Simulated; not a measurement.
Consider the following.

```
CELL_PARAMETERS angstrom
      3.92573     0.00000     0.00000
      0.00000     3.92573     0.00000
      0.00000     0.00000    18.22537
ATOMIC_POSITIONS crystal
  Sn 0.50000 0.00000 0.56306
  Sn 0.00000 0.50000 0.43694
  O  0.00000 0.00000 0.50000
  O  0.50000 0.50000 0.50000
```

Calculation: PBE with spin-orbit coupling, rigid bands (plane waves, PAW). Condition of this run: biaxial strain +2 % with spin-orbit coupling. Cell: a single SnO sheet with vacuum along c; cell and atoms relaxed with PBE, then strained in the plane (the cell above includes the strain).

Q: What conductivity effective mass do dilute electrons have at 300 K?

A: 0.47 mₑ in the plane, the same along x and y.

Q: Predict the hole conductivity mass (n e² τ/σ) at 300 K, by direction if it differs.

A: 7.9 mₑ in the plane, the same along x and y; the sheet doesn't conduct across the vacuum.

Q: And the band gap?

A: 2.74 eV at this level; semilocal functionals usually fall short of the measured gap.

Rigid bands, one relaxation time for all states, no polarons.
